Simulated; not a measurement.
# Band offsets of MgSe against CdSe

Offsets in eV, MgSe less CdSe, by the potential line-up in superlattices of n layers of CdSe and m of MgSe; unequal periods and cells without a usable line-up are left out; lattices are PBE's; HSE06 edges stand on the PBE line-up; where a layer carries a field, the mean of both interfaces. Materials are held in the type named, stable or not.

Values marked by level come from PBE (plane waves to 420 eV, PAW); HSE06 (plane waves to 420 eV, PAW). Geometries and values that name no level are of the first. Spin–orbit coupling is left out; PBE gaps are too small against experiment. HSE06 ran on meshes of its own (6×6×3); its edges and gaps are taken over the mesh and over extra points off it, mostly where PBE has its edges.

```json
[
 {"type and plane": "(1) wurtzite (0001)", "in-plane lattice": "CdSe", "n/m": "6/6", "interfaces": "plain", "ΔEv PBE": "-0.37", "ΔEc PBE": "–", "ΔEv HSE06": "-0.43", "ΔEc HSE06": "+1.28"},
 {"type and plane": "(2) wurtzite (0001)", "in-plane lattice": "MgSe", "n/m": "6/6", "interfaces": "plain", "ΔEv PBE": "-0.74", "ΔEc PBE": "–", "ΔEv HSE06": "-0.81", "ΔEc HSE06": "+1.30"},
 {"type and plane": "(3) wurtzite (10-10)", "in-plane lattice": "CdSe", "n/m": "3/3", "interfaces": "plain", "ΔEv PBE": "-0.50", "ΔEc PBE": "–", "ΔEv HSE06": "–", "ΔEc HSE06": "–"},
 {"type and plane": "(4) wurtzite (10-10)", "in-plane lattice": "CdSe", "n/m": "4/4", "interfaces": "plain", "ΔEv PBE": "-0.50", "ΔEc PBE": "–", "ΔEv HSE06": "–", "ΔEc HSE06": "–"},
 {"type and plane": "(5) wurtzite (11-20)", "in-plane lattice": "CdSe", "n/m": "7/7", "interfaces": "plain", "ΔEv PBE": "-0.48", "ΔEc PBE": "–", "ΔEv HSE06": "–", "ΔEc HSE06": "–"},
 {"type and plane": "(6) wurtzite (11-20)", "in-plane lattice": "MgSe", "n/m": "7/7", "interfaces": "plain", "ΔEv PBE": "-0.71", "ΔEc PBE": "–", "ΔEv HSE06": "–", "ΔEc HSE06": "–"}
]
```
